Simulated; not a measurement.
A periodic model of amorphous hafnia (Hf27O54): The frame is taken from the quench, at a set temperature of 300 K (mean kinetic temperature of the stretch 294 K), run with the CHGNet potential and a short-range wall. O atoms were pushed apart under 1.9 Å during the dynamics, to hinder bonds among them. The volume is set by the preparation, not predicted. It is a model cell: composition and starting density were chosen by hand, and all elements were melted together. The stretch lasted under a few ps.

```yaml
crystal:
  lattice:
    - [10.27363, 0.00000, 0.00000]
    - [0.00000, 10.27363, 0.00000]
    - [0.00000, 0.00000, 10.27363]
  atoms:
    - { symbol: Hf, position: [0.92117, 0.99991, 0.58755] }
    - { symbol: Hf, position: [0.37826, 0.00883, 0.29602] }
    - { symbol: Hf, position: [0.07396, 0.58402, 0.72691] }
    - { symbol: Hf, position: [0.24935, 0.75641, 0.11892] }
    - { symbol: Hf, position: [0.29150, 0.04207, 0.59197] }
    - { symbol: Hf, position: [0.60309, 0.83965, 0.53730] }
    - { symbol: Hf, position: [0.91574, 0.37026, 0.48387] }
    - { symbol: Hf, position: [0.54308, 0.57462, 0.99898] }
    - { symbol: Hf, position: [0.99713, 0.92339, 0.21425] }
    - { symbol: Hf, position: [0.47216, 0.92597, 0.86154] }
    - { symbol: Hf, position: [0.53739, 0.22779, 0.04823] }
    - { symbol: Hf, position: [0.57166, 0.45830, 0.47788] }
    - { symbol: Hf, position: [0.06228, 0.24454, 0.75896] }
    - { symbol: Hf, position: [0.93227, 0.28735, 0.12437] }
    - { symbol: Hf, position: [0.21563, 0.11668, 0.04116] }
    - { symbol: Hf, position: [0.77088, 0.40867, 0.80063] }
    - { symbol: Hf, position: [0.43195, 0.28604, 0.76427] }
    - { symbol: Hf, position: [0.38648, 0.65174, 0.73174] }
    - { symbol: Hf, position: [0.93992, 0.64082, 0.04688] }
    - { symbol: Hf, position: [0.72638, 0.14381, 0.33077] }
    - { symbol: Hf, position: [0.80632, 0.04628, 0.97775] }
    - { symbol: Hf, position: [0.15697, 0.88090, 0.83044] }
    - { symbol: Hf, position: [0.21728, 0.56100, 0.41911] }
    - { symbol: Hf, position: [0.88640, 0.71500, 0.43262] }
    - { symbol: Hf, position: [0.25245, 0.44575, 0.00162] }
    - { symbol: Hf, position: [0.63819, 0.84000, 0.18697] }
    - { symbol: Hf, position: [0.79996, 0.76842, 0.79371] }
    - { symbol: O, position: [0.60375, 0.02047, 0.97639] }
    - { symbol: O, position: [0.52678, 0.66119, 0.57776] }
    - { symbol: O, position: [0.43799, 0.08177, 0.73028] }
    - { symbol: O, position: [0.90123, 0.26170, 0.31284] }
    - { symbol: O, position: [0.42962, 0.92601, 0.47669] }
    - { symbol: O, position: [0.28778, 0.11889, 0.41913] }
    - { symbol: O, position: [0.66515, 0.56601, 0.84607] }
    - { symbol: O, position: [0.24227, 0.22698, 0.67409] }
    - { symbol: O, position: [0.25749, 0.55403, 0.61654] }
    - { symbol: O, position: [0.32775, 0.85801, 0.72093] }
    - { symbol: O, position: [0.96520, 0.41796, 0.68871] }
    - { symbol: O, position: [0.80980, 0.79843, 0.58972] }
    - { symbol: O, position: [0.35772, 0.58901, 0.07909] }
    - { symbol: O, position: [0.80848, 0.52651, 0.42898] }
    - { symbol: O, position: [0.61790, 0.28015, 0.85669] }
    - { symbol: O, position: [0.72369, 0.37490, 0.61898] }
    - { symbol: O, position: [0.46862, 0.73793, 0.89512] }
    - { symbol: O, position: [0.14370, 0.29600, 0.09267] }
    - { symbol: O, position: [0.40656, 0.50782, 0.38332] }
    - { symbol: O, position: [0.74813, 0.03323, 0.49625] }
    - { symbol: O, position: [0.85479, 0.99291, 0.78658] }
    - { symbol: O, position: [0.39694, 0.12403, 0.14018] }
    - { symbol: O, position: [0.43048, 0.82937, 0.19133] }
    - { symbol: O, position: [0.19542, 0.97022, 0.20990] }
    - { symbol: O, position: [0.68059, 0.78616, 0.36697] }
    - { symbol: O, position: [0.62583, 0.86042, 0.74551] }
    - { symbol: O, position: [0.92155, 0.74450, 0.22350] }
    - { symbol: O, position: [0.19107, 0.69921, 0.29130] }
    - { symbol: O, position: [0.52633, 0.40434, 0.09833] }
    - { symbol: O, position: [0.96864, 0.91167, 0.41767] }
    - { symbol: O, position: [0.90490, 0.59136, 0.85937] }
    - { symbol: O, position: [0.62047, 0.28603, 0.38711] }
    - { symbol: O, position: [0.96666, 0.19210, 0.59498] }
    - { symbol: O, position: [0.58423, 0.03148, 0.27163] }
    - { symbol: O, position: [0.90203, 0.26792, 0.90083] }
    - { symbol: O, position: [0.11725, 0.96665, 0.64510] }
    - { symbol: O, position: [0.13435, 0.08837, 0.86628] }
    - { symbol: O, position: [0.08977, 0.41982, 0.41758] }
    - { symbol: O, position: [0.73898, 0.21521, 0.10278] }
    - { symbol: O, position: [0.35088, 0.25916, 0.95884] }
    - { symbol: O, position: [0.21563, 0.66878, 0.84921] }
    - { symbol: O, position: [0.87179, 0.46933, 0.10432] }
    - { symbol: O, position: [0.14730, 0.41857, 0.84579] }
    - { symbol: O, position: [0.40960, 0.48361, 0.86117] }
    - { symbol: O, position: [0.03109, 0.63970, 0.53178] }
    - { symbol: O, position: [0.30200, 0.93898, 0.96603] }
    - { symbol: O, position: [0.66100, 0.67094, 0.11062] }
    - { symbol: O, position: [0.82050, 0.83774, 0.98055] }
    - { symbol: O, position: [0.99664, 0.08281, 0.09184] }
    - { symbol: O, position: [0.79100, 0.97593, 0.17687] }
    - { symbol: O, position: [0.07481, 0.83137, 0.02992] }
    - { symbol: O, position: [0.47626, 0.38316, 0.61967] }
    - { symbol: O, position: [0.99611, 0.78610, 0.76428] }
    - { symbol: O, position: [0.12463, 0.58813, 0.07158] }
```

All values below come from PBE, scalar-relativistic without spin-orbit coupling (plane waves to 420 eV, PAW). Sampling: the zone centre alone; Fermi-Dirac width 0.02 eV; no spin polarisation.

**Question.** What static pressure (without the ions' kinetic part) does the frame have on this sampling and cutoff?

**Answer.** 0.54 GPa

**Question.** List the forces that the calculation returns.

**Answer.** 
```tsv
atom	Fx	Fy	Fz
Hf1	-0.87	-0.41	1.57
Hf2	1.11	-0.92	-0.26
Hf3	0.54	0.23	0.18
Hf4	1.00	-1.05	-0.26
Hf5	0.71	0.55	0.54
Hf6	-0.92	0.86	0.60
Hf7	0.07	1.04	0.72
Hf8	-0.96	-0.75	1.00
Hf9	-0.17	0.02	-0.22
Hf10	0.87	1.40	-0.78
Hf11	1.34	-0.14	0.38
Hf12	0.15	-0.19	-0.90
Hf13	1.01	1.26	0.79
Hf14	0.50	1.54	-1.80
Hf15	-0.16	-0.11	1.57
Hf16	0.57	-1.21	-0.61
Hf17	-1.31	-0.94	0.88
Hf18	-0.01	-1.15	0.22
Hf19	0.19	0.49	1.75
Hf20	-0.81	-0.84	0.00
Hf21	0.18	-0.63	-0.62
Hf22	-1.19	-0.41	-0.07
Hf23	1.38	-1.34	0.84
Hf24	-0.14	-1.11	-2.09
Hf25	0.01	0.00	-0.01
Hf26	-0.51	1.27	0.33
Hf27	0.11	0.86	1.41
O28	0.34	0.12	0.28
O29	0.40	0.34	0.23
O30	0.53	0.39	0.22
O31	-0.60	-1.03	1.00
O32	1.06	-0.65	0.91
O33	-0.78	0.62	0.46
O34	0.71	0.58	-0.95
O35	0.27	0.04	0.15
O36	-0.74	1.13	0.44
O37	0.31	-0.67	-0.60
O38	-0.35	0.07	-0.96
O39	-0.49	-0.16	0.47
O40	0.43	1.56	0.85
O41	-0.51	0.65	-0.03
O42	-0.88	0.01	0.40
O43	1.06	0.66	0.13
O44	0.29	-0.79	0.69
O45	-0.98	0.31	0.62
O46	-0.38	-0.14	0.47
O47	-0.40	0.63	-0.33
O48	-0.02	0.38	-0.34
O49	-0.68	0.34	0.24
O50	0.60	0.47	0.01
O51	0.08	-0.08	-0.30
O52	0.44	-0.60	0.33
O53	-0.24	-0.05	-1.31
O54	-0.44	-1.02	0.88
O55	-0.09	1.09	0.30
O56	0.44	0.28	0.12
O57	0.56	-0.19	-1.47
O58	-0.30	-0.44	-0.86
O59	0.01	0.88	-0.02
O60	-0.42	-0.45	-0.73
O61	-1.50	-0.16	0.24
O62	-0.10	-0.68	0.13
O63	0.10	0.67	-0.62
O64	-0.55	-0.17	0.06
O65	-0.29	-0.41	-0.27
O66	0.44	-0.73	0.31
O67	-0.04	-0.45	-1.47
O68	-0.45	1.12	-0.94
O69	0.64	-0.16	-0.06
O70	-1.01	-0.30	-1.39
O71	-0.35	-0.24	-1.56
O72	0.61	0.33	0.50
O73	0.10	-0.47	0.54
O74	0.60	-0.26	0.10
O75	-0.52	-0.68	-0.88
O76	-0.67	0.88	-0.49
O77	1.65	0.07	0.67
O78	0.29	-0.25	0.29
O79	-0.09	0.88	-1.23
O80	0.68	-1.06	-0.46
O81	-1.38	-0.50	0.03
```
(forces in eV/Å)
